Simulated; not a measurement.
# A computed series for CuAu: response to strain

The parent structure is CuAu (space group P4/mmm, No. 123; a = 2.853 Å, c = 3.570 Å; relaxed with 0.1 eV smearing). Axes: x, y, z lie along a, b, c of the conventional cell.

Strains are applied to the cell and any free atomic positions relax; under biaxial strain the out-of-plane vector relaxes too.

Level of theory: r2SCAN, without spin-orbit coupling.

Candidates:
(a) biaxial strain −0.44 %, plane normal [001], relaxed out of plane
(b) biaxial strain −3.08 %, plane normal [001], relaxed out of plane
(c) biaxial strain +1.86 %, plane normal [001], relaxed out of plane

Notes on the quantities. in-plane stress: mean in-plane stress (compression positive).

Task: Order them by in-plane stress, lowest first.

Result: (c) biaxial strain +1.86 %, plane normal [001], relaxed out of plane (-0.4 GPa), (a) biaxial strain −0.44 %, plane normal [001], relaxed out of plane (+0.3 GPa), (b) biaxial strain −3.08 %, plane normal [001], relaxed out of plane (+3.1 GPa)

No phonon test of stability was made. The final runs are not spin-polarised.
